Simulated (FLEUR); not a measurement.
Worked example: self-consistent single point of the (001) slab of ZrB2 (cut from a parent of space group no. 191; 6 atoms in the cell) in FLEUR.

Method: PBE, all-electron FLAPW (FLEUR, film geometry), scalar-relativistic valence in FLEUR.

The change in words: lattice scaled in the plane by 0.98. Reference geometry:
```xyz
6
Lattice="3.1700 0.0000 0.0000 -1.5850 2.7453 0.0000 0.0000 0.0000 17.2950" Properties=species:S:1:pos:R:3 pbc="T T T"
Zr     0.0000     0.0000     7.7650
Zr     0.0000     0.0000    11.2950
B      1.5850     0.9151     6.0000
B      0.0000     1.8302     6.0000
B      1.5850     0.9151     9.5300
B      0.0000     1.8302     9.5300
```

Reference input (self-consistent single point, DFT, PBE, all-electron FLAPW (FLEUR, film geometry), scalar-relativistic valence): Kmax = 3.9 1/bohr; GmaxXC = 15.6 1/bohr; xcFunctional = pbe; jspins = 1; l_soc = F; mode = hist; fermiSmearingEnergy = 0.00367493 Htr; mesh (inpgen div1-3) = 10 10 1; inpgen gamma flag = true; Gmax = 15.6 1/bohr; numbands = 0; maxIterBroyd = 15. This run's input differs from it in these lines:

```diff
@@ -3,4 +3,4 @@
 &input film=t /
-5.9904323279 -0.0000001190 0.0000000000
--2.9952160609 5.1878666351 0.0000000000
+5.8706237031 -0.0000001217 0.0000000000
+-2.9353117462 5.0841093238 0.0000000000
 0.0000000000 0.0000000000 19.0061047621 16.0061047621
@@ -47,4 +47,4 @@
          <bravaisMatrixFilm>
-            <row-1>    5.9904323278999998    -0.0000001190000000</row-1>
-            <row-2>   -2.9952160608999998     5.1878666350999998</row-2>
+            <row-1>    5.8706237030999997    -0.0000001217000000</row-1>
+            <row-2>   -2.9353117462000000     5.0841093237999999</row-2>
          </bravaisMatrixFilm>
```

The program printed (abridged):

```
 Iteration:     1   Distance:      16.73987833 me/bohr^3
 Iteration:     2   Distance:      15.50536021 me/bohr^3
 Iteration:     3   Distance:       9.06035041 me/bohr^3
 Iteration:     4   Distance:       8.71525766 me/bohr^3
 Iteration:     5   Distance:       3.92572981 me/bohr^3
   [... 41 lines left out ...]
 Iteration:    47   Distance:       0.00001797 me/bohr^3
 Iteration:    48   Distance:       0.00001776 me/bohr^3
 Iteration:    49   Distance:       0.00001292 me/bohr^3
 Iteration:    50   Distance:       0.00000840 me/bohr^3
 Reset of history
 Run finished successfully
 Stop message:
   Structural relaxation: new displacements generated

[file out, last iteration]
             iter=     51
[...]
          vacuum :                            -0.0016831352
 9990nmzxy=  100
 9992nmzdiff=  153
 9992nmzdiff=  153
          vacuum :                            -0.0257657605
          total density-effective poten   -1.1894568573E+04
          vacuum :                            -0.0202911982
          total charge density-energy d   -2.4507299117E+02
 Updated energy parameters for spin:           1
[...]
 fermi energy and band-weighting factors:

[...]
FERMIE:
          first approx. to ef    (T=0)  :  -0.164766 htr   (energy of the highest occ. eigenvalue)
          number of occ. states  (T=0)  :        250
          first approx. to seigv (T=0)  : -27.824242 htr
   [... lines left out ...]
FERHIS:  Fermi-Energy by histogram:
          bandgap                     :   0.000767 htr
          charge neutrality (T=0)     :   0.080000    (zero if the highest occ. eigenvalue is "entirely" occupied)
     EF_NEWTON:  Adjust Fermi-Energy by Newton-Method.
 Direct bandgap for spin            1 :    3.7489108297572293E-003  Htr
 ---->    free energy=                     -7297.8953655196 htr
   [... lines left out ...]
 TOTAL FORCE FOR ATOM TYPE=  2  X=  0.000   Y=  0.000   Z=  5.003
                       FX_TOT= 0.000000 FY_TOT= 0.000000 FZ_TOT=-0.008047
 TOTAL FORCE FOR ATOM TYPE=  3  X= -2.935   Y=  1.695   Z= -5.003
                       FX_TOT= 0.000000 FY_TOT= 0.000000 FZ_TOT= 0.005842
 TOTAL FORCE FOR ATOM TYPE=  4  X= -2.935   Y=  1.695   Z=  1.668
                       FX_TOT= 0.000000 FY_TOT= 0.000000 FZ_TOT= 0.006916
```

The run converged in 50 iterations. FLEUR gives forces in its relaxation mode, with a further iteration, so its stop message speaks of a relaxation. Against the reference run the free energy hardly moves (within 1 meV/atom) and the largest force goes from 0.982 to 0.916 eV/Å.

The starting cell has typed, rounded lattice constants, without a prior relaxation at this level. The slab is cut from that crystal, and its faces are unrelaxed. For this run, on top of that: lattice scaled in the plane by 0.98. Spin polarisation is off, though cut faces can carry moments. Values depend on the basis (sphere radii, cutoffs, local orbitals), which need not be converged. The log's line on a gap gives a spacing of levels on this mesh, which the program prints for metals too.

Cost on one core of a shared machine: roughly 7 min.
